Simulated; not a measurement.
Consider the energy of the reaction as written. Reaction: 4 cell B + 7 cell C → cell A. The sign is products less reactants.

Cell A: a stack of composition W7Sb32Se14 built on Sb (R-3m) (0001), with 32 atoms on that crystal's sites, 53 atoms, hexagonal cell of 8.65 Å (64.8 Å²), symmetry P3 within 0.02 Å, 19.2 Å thick under 16 Å of vacuum, in-plane vectors held at the crystal's, which may strain the added film; planes from bottom to top: Se7 | W7 | Se7 | Sb4 × 8, its two faces unlike (dipole correction applied), in five parts with no bond between them, 3.2 Å apart at the widest; spin state with PBE: run without spin, k-point mesh 3×3×1.
```
CELL_PARAMETERS angstrom
      8.64697     0.00000     0.00000
      4.32348     7.48849     0.00000
      0.00000     0.00000    34.72592
ATOMIC_POSITIONS crystal
  Se 0.33333 0.33333 0.22404
  W  0.38073 0.52380 0.27277
  Se 0.33333 0.33333 0.32178
  Se 0.61811 0.47734 0.22399
  W  0.66667 0.66667 0.27298
  Se 0.61896 0.47548 0.32162
  Se 0.90456 0.61811 0.22399
  W  0.95346 0.80842 0.27227
  Se 0.90556 0.61896 0.32162
  Se 0.19149 0.76154 0.22368
  W  0.23813 0.95346 0.27227
  Se 0.19061 0.76381 0.32075
  Se 0.47734 0.90456 0.22399
  W  0.52380 0.09547 0.27277
  Se 0.47548 0.90556 0.32162
  Se 0.76154 0.04697 0.22368
  W  0.80842 0.23813 0.27227
  Se 0.76381 0.04558 0.32075
  Se 0.04697 0.19149 0.22368
  W  0.09547 0.38073 0.27277
  Se 0.04558 0.19061 0.32075
  Sb 0.16416 0.66176 0.41346
  Sb 0.49700 0.50478 0.45684
  Sb 0.33333 0.33333 0.52014
  Sb 0.16809 0.66654 0.56271
  Sb 0.50038 0.49969 0.62737
  Sb 0.33333 0.33333 0.67003
  Sb 0.16660 0.66660 0.73316
  Sb 0.49977 0.50007 0.77634
  Sb 0.17408 0.16416 0.41346
  Sb 0.50478 0.99822 0.45684
  Sb 0.33279 0.83515 0.51998
  Sb 0.16537 0.16809 0.56271
  Sb 0.49969 0.99993 0.62737
  Sb 0.33334 0.83299 0.67003
  Sb 0.16680 0.16660 0.73316
  Sb 0.50007 0.00016 0.77634
  Sb 0.66667 0.66667 0.41261
  Sb 0.99822 0.49700 0.45684
  Sb 0.83206 0.33279 0.51998
  Sb 0.66667 0.66667 0.56260
  Sb 0.99993 0.50038 0.62737
  Sb 0.83366 0.33334 0.67003
  Sb 0.66667 0.66667 0.73324
  Sb 0.00016 0.49977 0.77634
  Sb 0.66176 0.17408 0.41346
  Sb 0.00000 0.00000 0.45528
  Sb 0.83515 0.83206 0.51998
  Sb 0.66654 0.16537 0.56271
  Sb 0.00000 0.00000 0.62737
  Sb 0.83299 0.83366 0.67003
  Sb 0.66660 0.16680 0.73316
  Sb 0.00000 0.00000 0.77631
```

Cell B: a slab of Sb (R-3m) cut along (0001), 8 atoms, hexagonal cell of 4.32 Å (16.2 Å²), symmetry P-3m1 within 0.02 Å, 12.7 Å thick under 16 Å of vacuum, in-plane vectors held at the crystal's; planes from bottom to top: Sb × 8, in four layers with no bond between them; all atoms within 0.5 Å of the crystal's sites, in a cell too small to show a reconstruction; spin state with PBE: run without spin, k-point mesh 8×8×1.
```
CELL_PARAMETERS angstrom
      4.32348     0.00000     0.00000
     -2.16174     3.74425     0.00000
      0.00000     0.00000    28.42315
ATOMIC_POSITIONS crystal
  Sb 0.66667 0.33333 0.27683
  Sb 0.00000 0.00000 0.33074
  Sb 0.33333 0.66667 0.40827
  Sb 0.66667 0.33333 0.46170
  Sb 0.00000 0.00000 0.53830
  Sb 0.33333 0.66667 0.59173
  Sb 0.66667 0.33333 0.66926
  Sb 0.00000 0.00000 0.72317
```

Cell C: a layer of WSe2 (P6₃/mmc), 3 atoms, hexagonal cell of 3.28 Å (9.3 Å²), symmetry P-6m2 within 0.02 Å, 3.4 Å thick under 16 Å of vacuum, in-plane vectors held at the crystal's; planes from bottom to top: Se | W | Se; all atoms within 0.5 Å of the crystal's sites, in a cell too small to show a reconstruction; spin state with PBE: run without spin, k-point mesh 10×10×1.
```xyz
3
Lattice="3.2790 0.0000 0.0000 -1.6395 2.8397 0.0000 0.0000 0.0000 19.1449" Properties=species:S:1:pos:R:3 pbc="T T T"
Se     1.6395     0.9466     7.8854
W      0.0000     1.8932     9.5725
Se     1.6395     0.9466    11.2595
```

Computed with an electronic-structure code (plane waves, PAW), the program's default PAW set, cutoff 420 eV, 500 eV for r2SCAN. The structures are at rest with PBE+D3(BJ), within the held lattices; other levels are single points on them. HSE06 runs on coarser k-point meshes, mended by the PBE difference between the two meshes. Neutral cells; Fermi-Dirac smearing of at most 0.05 eV in the solids, energies taken to zero width. The lattices are those relaxed with PBE+D3(BJ) or held as stated, so at other levels the solids can be strained, which adds to the spread. Larger cells are relaxed from a start prepared with the learned potential CHGNet, on a coarser mesh till forces fall under 0.03 eV/Å, which some starts already meet. A dispersion term (D3(BJ), or D4 for r2SCAN) was computed beside these levels and is taken off wherever the name lacks it. The PAW files were made for PBE and serve at the other functionals too. Space groups of crystals are read within 0.01 Å. Nuclei at rest; no vibrational terms. The structures are the rest points that the relaxations reached, not proven lowest. Spin-orbit coupling is left out. No Hubbard U is applied. Values are for these cell sizes. The cells' k-point meshes differ in density, so the last digit is unsettled. Cell A has symmetry P3 within 0.02 Å and got no random move, so less symmetric positions, which may lie lower, weren't tried.

Levels: PBE, PBE+D3(BJ), RPBE, r2SCAN, r2SCAN+D4, HSE06.

Q: At which levels does the right-hand side lie lower?

A: uphill: PBE (0.36), RPBE (1.07), HSE06 (0.27); downhill: PBE+D3(BJ) (-1.65), r2SCAN+D4 (-0.81); too close to call: r2SCAN (0.07) (values in eV; within 0.10 eV of zero counts as too close to call). The levels shown span 2.72 eV, from PBE+D3(BJ) (-1.65) to RPBE (1.07). They disagree on the sign.

The program is a first-principles code.
